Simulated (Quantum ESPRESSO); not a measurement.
Quantum ESPRESSO 7.5, DFT, PBE, plane waves, SSSP 1.1.2 efficiency PBE: Cu(100) slab of 3 layers, 1x1, atoms displaced, unrelaxed, 3 atoms. Basis and mesh were picked for this test and aren't claimed converged.

```
Quantity                                                Result
----------------------------  --------------------------------
cell                          2.56, 2.56, 12.62 Å; 90, 90, 90°
distance to the nearest atom                    2.49 to 2.50 Å
task                                                       scf
k mesh                                                   9×9×1
ecutwfc                                                  45 Ry
ecutrho                                                 360 Ry
occupations                                           smearing
smearing                                                    mv
degauss                                                0.02 Ry
conv_thr                                              3e-09 Ry
tprnfor                                                   true
tstress                                                  false
k-point pools (-nk)                                          8
diagonalization                                david (default)
k-points computed                                           41
bands                                                       35
electrons                                                   57
G-vectors of the density                                 64247
FFT grid                                             30×30×144
```

One run each.

All on 8 ranks. Base settings, kept where nothing else is said: mixing_mode = plain (default), mixing_beta = 0.7 (default), mixing_ndim = 8 (default). The settings tried:
- mixing_mode = local-TF, mixing_beta = 0.4
- mixing_mode = TF
- mixing_beta = 0.4
- mixing_mode = TF, mixing_beta = 0.4
- mixing_ndim = 4
- mixing_mode = local-TF, mixing_beta = 0.1
- mixing_beta = 1
- mixing_mode = local-TF
- mixing_mode = TF, mixing_beta = 0.2
- mixing_mode = TF, mixing_beta = 0.1
- the base settings
- mixing_beta = 0.1
- mixing_ndim = 2
- mixing_ndim = 16
- mixing_mode = TF, mixing_beta = 1
- mixing_beta = 0.2
- mixing_mode = local-TF, mixing_beta = 0.2

Question: Predict which of these converge in the fewest SCF iterations.

Answer: Fewest SCF iterations, with those close behind: mixing_mode = local-TF, mixing_beta = 0.4 (18); mixing_beta = 0.2 (19); mixing_mode = local-TF, mixing_beta = 0.2 (19); mixing_mode = TF, mixing_beta = 1 (20). Most among those that reach the base run's result: mixing_ndim = 16 (46). No convergence: mixing_ndim = 2 (not converged after the 100 iterations allowed).

```tsv
setting	SCF iterations	end
mixing_mode = local-TF, mixing_beta = 0.4	18	converged
mixing_beta = 0.2	19	converged
mixing_mode = local-TF, mixing_beta = 0.2	19	converged
mixing_mode = TF, mixing_beta = 1	20	converged
mixing_beta = 0.1	22	converged
mixing_mode = TF, mixing_beta = 0.4	23	converged
mixing_mode = TF	25	converged
mixing_mode = local-TF	26	converged
mixing_beta = 0.4	27	converged
mixing_mode = TF, mixing_beta = 0.2	27	converged
mixing_ndim = 4	27	converged
the base settings	28	converged
mixing_beta = 1	30	converged
mixing_mode = local-TF, mixing_beta = 0.1	35	converged
mixing_mode = TF, mixing_beta = 0.1	37	converged
mixing_ndim = 16	46	converged
mixing_ndim = 2	100	not converged
```
